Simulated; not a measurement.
A user runs the unnamed code on V4Ir (Fmmm, 5 atoms in the cell) and asks whether the run is sound. The aim is a self-consistent single point with DFT, PBEsol, plane waves, PAW files made with PBE.

Cell that was meant: a = 10.5398 Å, b = 10.4161 Å, c = 2.6742 Å, α = 85.31°, β = 80.05°, γ = 14.65°.

Part of the input:

Unnamed-code input:
```yaml
  xc: pbesol
  pseudopotentials: { paw: { folder: ./paw }, kind: paw }
scf:
  occupations: { method: fermi_dirac, width: 1.0 }
output:
  forces: true
  eigenvalues: true
```

Output (repeated stretches shortened):

```
WARN basis.ecutwfc = 420 eV, the default
WARN dft: RAYON_NUM_THREADS=1 ignored (pool sized by the plan → 1); use --threads N
   [... lines left out ...]
PAW frozen core: Ir, regenerated for the run's functional, and the local potential with it
Initial density: superposition of atomic densities (chi_scale 0.1, normalization cell, long waves of neutral atoms (reshape's long-wave potential 2.12 eV rms, cloud 2.94 Å wide))
Initial wavefunctions: pseudopotential atomic-orbital guess
Eigensolver: davidson
Functional: x = pbesol(κ = 0.804, μ = 0.12345679012345678), c = pbesol(β = 0.046)
SCF iter   1: F=—  HF=-23379.910969 eV  |F-HF|=—  |Δ(HF+E_count)|=         —  Δρ=3.81e-1  dr2=9.79e2  ethr=3.10e-3  ⟨swp⟩=5.5  Hψ=21954  notcnv=0
all-band conjugate gradients solve this SCF's bands
preconditioner: auto → Kerker (q_TF=auto, 2.730 Å⁻¹)
SCF iter   2: F=—  HF=-23359.770293 eV  |F-HF|=—  |Δ(HF+E_count)|=    2.01e1  Δρ=1.96e-1  dr2=2.92e2  ethr=3.10e-3  ⟨swp⟩=2.0  Hψ=13706  notcnv=0
   [... lines left out ...]
SCF iter   8: F=—  HF=-23352.244116 eV  |F-HF|=—  |Δ(HF+E_count)|=   3.16e-5  Δρ=1.01e-4  dr2=6.77e-6  ethr=2.96e-7  ⟨swp⟩=2.0  Hψ=8656  notcnv=0
SCF iter   9: F=—  HF=-23352.244134 eV  |F-HF|=—  |Δ(HF+E_count)|=   1.81e-5  Δρ=3.12e-5  dr2=1.09e-6  ethr=9.81e-9  ⟨swp⟩=2.1  Hψ=10298  notcnv=0
SCF iter  10: F=-23352.244134 eV  HF=-23352.244134 eV  |F-HF|=6.82e-9  |Δ(HF+E_count)|=   1.18e-7  Δρ=2.70e-6  dr2=7.76e-9  ethr=1.45e-10  ⟨swp⟩=7.6  Hψ=31310  notcnv=0
SCF 1 converged in 10 iterations: F = -23352.244134 eV  dr2 = 7.76e-9
Free energy (F): -23352.244134 eV
Internal energy: -23332.898036 eV  (E = F + TS)
E sigma→0 (E₀):  -23342.571085 eV
Entropy (-TS):   -19.346098 eV (-3869.220 meV/atom)
Fermi energy:    18.568455 eV
--- Forces (eV/Å), atoms counted from 1 ---
  atom   1  V      0.00000000     0.00000000     0.60843775
  atom   2  V      0.00000000     0.00000000    -0.60843775
  atom   3  V      0.00000000     0.00000000    -0.13452420
  atom   4  V      0.00000000     0.00000000     0.13452420
  atom   5  Ir     0.00000000     0.00000000     0.00000000
--- Stress (GPa, compression-positive) ---
       19.042450       0.000000       0.000000
        0.000000      11.608721       0.000000
        0.000000       0.000000      22.800494
  P = ⅓ Tr σ = 17.8172 GPa (178.172 kbar)
  The stress holds the Pulay correction. Without it, at fixed plane waves, as pw.x and ABINIT print it: P = 17.6619 GPa
```

Question: Can these results be used? Check the input.

Answer: The run is not sound. The fault is a smearing width that is far too large. A width of many tenths of an electronvolt moves electrons far across the Fermi level or the gap, and the free energy and its derivatives carry a large smearing term. To fix it, use a width small against the gap or band features. The run converged in 10 iterations without an error; against the sound input the free energy drops by 1.96 eV/atom, the pressure goes from -8.12 to 17.82 GPa and the largest force goes from 0.111 to 0.608 eV/Å.

An input that runs soundly differs in these lines (not the only fix; some lines may just follow from the change or write a value another way):
```diff
-  occupations: { method: fermi_dirac, width: 1.0 }
+  occupations: { method: fermi_dirac, width: 0.136 }
```

With that input, the run converged in 11 iterations: free energy E − TS (on the zero of these files) -23342.4358 eV; Fermi level (on the code's own zero) 18.23 eV; pressure -8.12 GPa; largest force (vector length) 0.111 eV/Å (DFT, PBEsol, plane waves, PAW files made with PBE).

On the sound input: the starting cell comes from a database of computed structures (which also holds hypothetical and non-ambient phases and stackings), without a prior relaxation at this level. Spin polarisation is off. With a pressure of about -8 GPa the cell is away from its equilibrium volume at this level. The unnamed code's pressure includes its estimate of the finite-basis (Pulay) stress.
